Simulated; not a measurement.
# Ta: Mn on a Ta site, symmetric start

Base system: an 8-atom supercell of Ta in the bcc (W type) structure (space group Im-3m, No. 229; a = 3.320 Å) at its relaxed geometry.

Modification: a neutral Mn on a Ta site, symmetric start, atoms relaxed at fixed cell.

The values are results of DFT with PBE, PAW potentials and a 420 eV plane-wave cutoff, no spin-orbit coupling, earlier PAW set, not measurements. Settings: 7×7×7 k-points, 0.05 eV Fermi–Dirac smearing.

```csv
quantity,base,changed,shift
pressure,-0.1 GPa,-9.2 GPa,-9.03 GPa
energy gained by relaxation,–,0.00 eV,–
mean distance from the defect site to its nearest host atoms,2.87 Å,2.87 Å,0.00 Å
```

The magnetic state is the one reached from the starting moments; the real material's order can differ, and small cells can't hold many antiferromagnetic ones. In so small a cell the defect repeats every few ångströms: this is an ordered compound, not a dilute defect. The defect started on the symmetric site and kept its symmetry, so it may sit on a saddle. In this cell that symmetry fixes every atom's position, so the zero relaxation energy and the unchanged distance are imposed by the cell and don't show that Mn fits the site; the strain shows in the pressure instead. Spin-polarised in the final run: Mn on a Ta site; the other runs are not. The defect cell is spin-polarised and ends with 0.7 μB, a fractional moment that hangs on the mesh and smearing.
